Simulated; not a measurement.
# A computed series for ZnS: thickness series

The reference is ZnS in the zinc blende structure (space group F-43m, No. 216; a = 5.443 Å). Axes: x, y, z lie along the cube axes.

Free-standing slabs (2 atom(s) a layer) normal to [110] with 15 Å of vacuum; in-plane cell held at bulk.

Level of theory: PBE, no spin-orbit coupling, earlier PAW set.

Computed cases, in order: 1 layer; 2 layers; 3 layers; 4 layers; 5 layers; 6 layers; 7 layers.

Task: Between which two neighbouring cases does the gap turn between direct and indirect?

Result: Between 1 layer (2.35 eV, indirect, U → Γ) and 2 layers (2.81 eV, direct at Γ). The whole series: 1 layer: 2.35 eV, indirect, U → Γ; 2 layers: 2.81 eV, direct at Γ; 3 layers: 2.42 eV, direct at Γ; 4 layers: 2.42 eV, direct at Γ; 5 layers: 2.34 eV, direct at Γ; 6 layers: 2.29 eV, direct at Γ; 7 layers: 2.25 eV, direct at Γ.

Stability against distortions was not tested. Labels are those of the standard path for the cell's own space group.
